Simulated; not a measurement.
# Input and output of a self-consistent single point for YCuO2 (R-3m, 4 atoms in the cell) (unnamed code)

Computed with LDA (PW92), PAW files made with PBE (plane waves; the unnamed code).

This input was run:

Unnamed-code input:
```yaml
crystal:
  lattice:
    - [1.765330, 1.019214, 5.672733]
    - [-1.765330, 1.019214, 5.672733]
    - [0.000000, -2.038428, 5.672733]
  atoms:
    - { symbol: Y, position_ang: [0.000000, 0.000000, 8.509099] }
    - { symbol: Cu, position_ang: [0.000000, 0.000000, 0.000000] }
    - { symbol: O, position_ang: [0.000000, 0.000000, 1.811400] }
    - { symbol: O, position_ang: [-0.000000, -0.000000, 15.206799] }
basis:
  ecutwfc: 420.0
kpoints:
  mp_grid: { grid: [6, 6, 6] }
hamiltonian:
  xc: lda
  pseudopotentials: { paw: { folder: ./paw }, kind: paw }
scf:
  occupations: { method: fixed }
output:
  forces: true
  eigenvalues: true
  stress: true
```

Output, abridged:

```
WARN dft: RAYON_NUM_THREADS=1 ignored (pool sized by the plan → 1); use --threads N
basis.fft_grid_basis auto: the FFT boxes are laid along the combinations [[1, 0, -1], [0, 1, -1], [0, 0, 1]] of the cell's own vectors, 3.531, 3.531 and 6.028 …
Pseudopotentials: kind: paw
Pseudopotential: Y, paw, valence charge 11
Pseudopotential: Cu, paw, valence charge 19
Pseudopotential: O, paw, valence charge 6
Crystal: 4 atoms, lattice volume = 61.240 Å³
Basis set: ecut = 420 eV, 1189 PW (Γ), FFT grids on a1−a3, a2−a3, a3
Bands: 26, of which v1, the nominal top of the filled ones, is band 21 counted from 1 (20 counted from 0)
Symmetry: 12 space group operations
Space group: R-3m (ITA 166), of the structure as read, at distance tolerance 3.9e-5 Å
k-points: 32 of 216
PAW frozen core: Y, regenerated for the run's functional, and the local potential with it
PAW frozen core: Cu, regenerated for the run's functional, and the local potential with it
PAW frozen core: O, regenerated for the run's functional, and the local potential with it
Initial density: superposition of atomic densities (chi_scale 0.1, normalization cell, long waves kept (reshape's long-wave potential 0.06 eV rms))
Initial wavefunctions: pseudopotential atomic-orbital guess
Eigensolver: davidson
Functional: x = slater, c = lda
SCF iter   1: F=—  HF=-11416.715882 eV  |F-HF|=—  |Δ(HF+E_count)|=         —  Δρ=5.72e-2  dr2=1.47e0  ethr=3.10e-3  ⟨swp⟩=4.0  Hψ=2840  notcnv=0  defer=64
all-band conjugate gradients solve this SCF's bands
preconditioner: auto → Resta (q_TF=auto, 2.562 Å⁻¹)
SCF iter   2: F=—  HF=-11416.533399 eV  |F-HF|=—  |Δ(HF+E_count)|=   1.82e-1  Δρ=2.49e-2  dr2=4.12e-1  ethr=3.10e-3  ⟨swp⟩=2.8  Hψ=1598  notcnv=0  defer=77
SCF iter   3: F=—  HF=-11416.542567 eV  |F-HF|=—  |Δ(HF+E_count)|=   9.17e-3  Δρ=3.75e-2  dr2=5.19e-1  ethr=9.80e-4  ⟨swp⟩=2.0  Hψ=1512  notcnv=0  defer=88
SCF iter   4: F=—  HF=-11416.468018 eV  |F-HF|=—  |Δ(HF+E_count)|=   7.45e-2  Δρ=1.38e-2  dr2=7.34e-2  ethr=9.80e-4  ⟨swp⟩=2.2  Hψ=1775  notcnv=0  defer=89
SCF iter   5: F=—  HF=-11416.452020 eV  |F-HF|=—  |Δ(HF+E_count)|=   1.60e-2  Δρ=3.19e-3  dr2=5.04e-3  ethr=1.75e-4  ⟨swp⟩=2.0  Hψ=1209  notcnv=0  defer=92
SCF iter   6: F=—  HF=-11416.452415 eV  |F-HF|=—  |Δ(HF+E_count)|=   3.95e-4  Δρ=1.12e-3  dr2=7.77e-4  ethr=1.20e-5  ⟨swp⟩=3.0  Hψ=1573  notcnv=0  defer=94
SCF iter   7: F=—  HF=-11416.452427 eV  |F-HF|=—  |Δ(HF+E_count)|=   1.14e-5  Δρ=1.19e-4  dr2=9.19e-6  ethr=1.85e-6  ⟨swp⟩=2.0  Hψ=927  notcnv=0  defer=41
SCF iter   8: F=—  HF=-11416.452431 eV  |F-HF|=—  |Δ(HF+E_count)|=   4.83e-6  Δρ=8.01e-5  dr2=2.44e-6  ethr=2.19e-8  ⟨swp⟩=2.0  Hψ=1290  notcnv=0  defer=32
SCF iter   9: F=—  HF=-11416.452431 eV  |F-HF|=—  |Δ(HF+E_count)|=   2.33e-8  Δρ=1.00e-5  dr2=4.39e-8  ethr=2.38e-10  ⟨swp⟩=9.0  Hψ=3802  notcnv=0
SCF iter  10: F=-11416.452431 eV  HF=-11416.452431 eV  |F-HF|=1.62e-9  |Δ(HF+E_count)|=   1.58e-8  Δρ=3.11e-6  dr2=5.47e-9  ethr=1.05e-10  ⟨swp⟩=4.0  Hψ=2432  notcnv=0
SCF 1 converged in 10 iterations: F = -11416.452431 eV  dr2 = 5.47e-9
SCF converged after 10 iterations
Free energy (F): -11416.452431 eV
Harris-Foulkes:  -11416.452431 eV  (|F-HF|=1.62e-9)
Internal energy: -11416.452431 eV  (E = F + TS)
E sigma→0 (E₀):  -11416.452431 eV
Fermi energy:    8.060472 eV
--- Per-component energies (eV) ---
  E_band       = -617.451371
  E_kinetic    = 914.078957
  E_local      = -7259.550946  (includes V_loc(G=0)·N_el)
  E_nonlocal   = 1036.729774
  E_hartree    = 3021.786760
  E_xc         = -386.361887
  E_vxc        = -474.896536  (∫ρ·V_xc dr)
  E_paw        = -4766.308976  (= ΣΔE_a)
  E_vpaw       = -877.386827  (= ΣTr[D̂ρ^β])
  E_aug_tail   = 0.002414  (compensation charges beyond the density's cutoff)
  E_ewald      = -3977.801616
  E_core_change = 0.973089  (= ΣΔE_core)
  E_smearing   = -0.000000  (= −TS)
  E_closure    = 0.000000  (closes the sum)
  Σ components = -11416.452431   (vs F -11416.452431, Δ=0.00e0)
--- Forces (eV/Å), atoms counted from 1 ---
  atom   1  Y      0.00000000    -0.00000000     0.00000000
  atom   2  Cu    -0.00000000     0.00000000    -0.00000000
  atom   3  O     -0.00000000     0.00000000    -0.17741052
  atom   4  O      0.00000000    -0.00000000     0.17741052
  max |Σ_I F_I| component: 5.78e-18 eV/Å
--- Stress (GPa, compression-positive) ---
       -4.920594       0.000000       0.000000
        0.000000      -4.920594       0.000000
        0.000000       0.000000      -8.619326
  P = ⅓ Tr σ = -6.1535 GPa (-61.535 kbar)
  The stress holds the Pulay correction. Without it, at fixed plane waves, as pw.x and ABINIT print it: P = -6.5055 GPa
--- Band table (eV; the first three rows and the last of 32) ---
  k-point 0: bands = ["-102.1296", "-60.1804", "-59.8539", "-59.8539", "-32.7566", "-13.3554", "-12.5856", "-12.5856", "-9.6089", "-8.1570", "2.0708", "3.7735", "3.7735", "5.1345", "5.6793", "6.0670", "6.0670", "6.9850", "6.9850", "7.3740", [...]
  k-point 1: bands = ["-102.1296", "-60.1804", "-59.8542", "-59.8540", "-32.7375", "-13.2651", "-12.9919", "-12.6291", "-9.1790", "-8.3659", "2.3383", "3.7216", "3.9652", "5.0644", "5.3683", "5.8076", "6.3082", "6.9734", "7.0589", "7.4804", [...]
  k-point 2: bands = ["-102.1296", "-60.1803", "-59.8547", "-59.8541", "-32.6989", "-13.6483", "-13.0099", "-12.7143", "-8.9580", "-8.3589", "2.9119", "3.6800", "4.3798", "4.3841", "5.2637", "5.3214", "6.6623", "7.1973", "7.2818", "7.7393", [...]
  k-point 31: bands = ["-102.1296", "-60.1804", "-59.8539", "-59.8539", "-32.7565", "-13.3785", "-12.5857", "-12.5857", "-9.3904", "-8.4011", "3.3972", "3.4279", "4.0669", "4.0669", "5.2363", "5.2363", "5.8193", "6.9936", "6.9936", "8.0605", [...]
```

The run converged in 10 iterations.

The starting cell comes from a database of computed structures (which also holds hypothetical and non-ambient phases and stackings), without a prior relaxation at this level. With a pressure of about -6 GPa the cell is away from its equilibrium volume at this level. The unnamed code's pressure includes its estimate of the finite-basis (Pulay) stress.
